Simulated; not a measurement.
# What pressure 1.8 GPa does to HgTe

Start from HgTe in the zinc blende structure (space group F-43m, No. 216; a = 6.510 Å).

The change: cell and atoms relaxed at a pressure of 1.8 GPa.

The values are results of PBEsol (PAW; 420 eV plane waves; scalar-relativistic without spin-orbit coupling), not measurements. Settings: 9×9×9 k-points, 0.05 eV Fermi–Dirac smearing.

The volume per atom drops by 1.31 Å³, from 34.48 Å³ to 33.17 Å³ and the shortest interatomic distance decreases by 0.036 Å, from 2.819 Å to 2.783 Å. The enthalpy H = E + PV relative to the base's energy amounts to +0.38 eV/atom and the band gap remains zero.

Final structure:

```yaml
crystal:
  lattice:
    - [0.00000, 3.21319, 3.21319]
    - [3.21319, 0.00000, 3.21319]
    - [3.21319, 3.21319, 0.00000]
  atoms:
    - { symbol: Te, position: [0.75000, 0.75000, 0.75000] }
    - { symbol: Hg, position: [0.00000, 0.00000, 0.00000] }
```

A case with no gap was solved on a k-mesh chosen for an insulator, which is coarse for it. Spin-orbit coupling, missing from the scalar runs, can matter with Hg and Te. Load acts through the strain it causes; cell and atoms are relaxed under it. Whether these cells are dynamically stable was not tested. Only the zinc blende phase was followed; real HgTe turns to the cinnabar structure at pressures of this order. The final runs are not spin-polarised. The zero gap is a property of zinc blende HgTe, a semimetal with inverted bands that touch at Γ by cubic symmetry.
